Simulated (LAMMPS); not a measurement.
Pressure dependence of liquid Si at 2190 K, from the melt.

Computed with classical MD, pair style edip, file Si.edip (LAMMPS).

```
P (GPa)   state                  volume       coordination number  self-diffusion coefficient of Si (not corrected for cell size)
-------  ------  ----------------------  ------------------------  --------------------------------------------------------------
0        liquid    21.15 ± 0.01 Å³/atom  4.62 (counted to 2.90 Å)                                     (1.27 ± 0.02) × 10^-4 cm²/s
2        liquid    19.54 ± 0.01 Å³/atom  4.59 (counted to 2.86 Å)                                     (1.23 ± 0.03) × 10^-4 cm²/s
5        liquid  18.410 ± 0.002 Å³/atom  4.56 (counted to 2.82 Å)                                     (1.18 ± 0.03) × 10^-4 cm²/s
```

Caution (rows 2; 5): a run this short can hold a crystal over, or a liquid under, the potential's own melting point, which these runs don't give.

Neighbours are counted to a cutoff that shrinks with pressure, from 2.90 to 2.82 Å. The small fall in coordination number comes from this and doesn't mean that atoms lose neighbours on compression.

Estimate the isothermal bulk modulus at zero pressure. A parabola P(ln V) through the three points gives −dP/d ln V = 11 GPa at zero pressure, but this is a slope at the edge of three widely spaced points and isn't reliable. The volume fluctuations of the run at 0 GPa give 21 ± 4 GPa, the better estimate for this potential.

States go by the mean squared displacement: a species diffuses where it passes 1.5 Å², still rises and gives D over 1e-6 cm²/s; a crystal has left its structure where atoms lie 0.35 Å off their sites on average or a cubic box changes its shape by 3 %, or the axial ratios of another lie 8 % off the starting cell's, which the potential's own relaxation can also do.

Errors of D are the spread over four groups of atoms in one short run; a floor of about 5 %, a picked value, is safer.

The ± values are statistical; the model's systematic error is not in them.
